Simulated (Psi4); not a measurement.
Psi4 1.11, PBE/def2-svp: B(H)(F)2(py) (FBF.c1ccncc1), 15 atoms. The geometry is a generated start, not checked to be a minimum at this level.

```
Item                                 Result
--------------------------  ---------------
task                                 energy
method                                  pbe
basis                              def2-svp
memory                                 3 GB
maxiter                                 100
keys of the molecule block      symmetry c1
scf_type                       df (default)
e_convergence               1e-06 (default)
d_convergence               1e-06 (default)
dft_radial_points              75 (default)
dft_spherical_points          302 (default)
basis functions                         156
grid points                          316841
```

```xyz
15

B     -1.4150     1.7579     0.3095
H     -2.4467     1.2891     0.6865
F     -0.7956     2.5574     1.2381
F     -1.4926     2.3723    -0.9130
C      1.2680    -1.6650    -0.2711
C      0.5015    -1.1811    -1.3210
C     -0.3161    -0.0885    -1.1026
N     -0.3836     0.5032     0.0825
C      0.3460     0.0578     1.0964
C      1.1887    -1.0300     0.9591
H      1.9160    -2.5163    -0.4114
H      0.5367    -1.6372    -2.2970
H     -0.9277     0.3445    -1.8792
H      0.2484     0.6030     2.0228
H      1.7719    -1.3671     1.8006
```

With the defaults (diis = true, scf_initial_accelerator = adiis, damping_percentage = 0, level_shift = 0, level_shift_cutoff = 0.01, guess = auto, which took SAD, soscf = false, soscf_start_convergence = 0.01, diis_max_vecs = 10, diis_start = 1) it converges in 10 SCF iterations. One run each on 2 threads, with these changes:
- diis_max_vecs = 6
- guess = sadno
- guess = gwh
- level_shift = 0.1, level_shift_cutoff = 0.001
- guess = modhuckel
- guess = huckel
- diis = false, scf_initial_accelerator = none, damping_percentage = 60
- diis_start = 4
- soscf = true, soscf_start_convergence = 0.1

Problem. Name the settings that don't reach the solution of the defaults.

Solution. No convergence: diis = false, scf_initial_accelerator = none, damping_percentage = 60 (the run ends without SCF convergence in 100 iterations). The rest reach the solution of the defaults. So do 12 further settings that aren't listed.

```csv
setting,SCF iterations,JK calls,end
"soscf = true, soscf_start_convergence = 0.1",6,22,same solution
the defaults,10,11,same solution
"level_shift = 0.1, level_shift_cutoff = 0.001",10,11,same solution
diis_max_vecs = 6,10,11,same solution
guess = sadno,12,12,same solution
guess = huckel,13,40,same solution
guess = modhuckel,14,41,same solution
guess = gwh,15,15,same solution
diis_start = 4,18,19,same solution
"diis = false, scf_initial_accelerator = none, damping_percentage = 60",100,101,no convergence
```

An SOSCF iteration holds several JK calls; a Hückel guess adds calls on atoms.
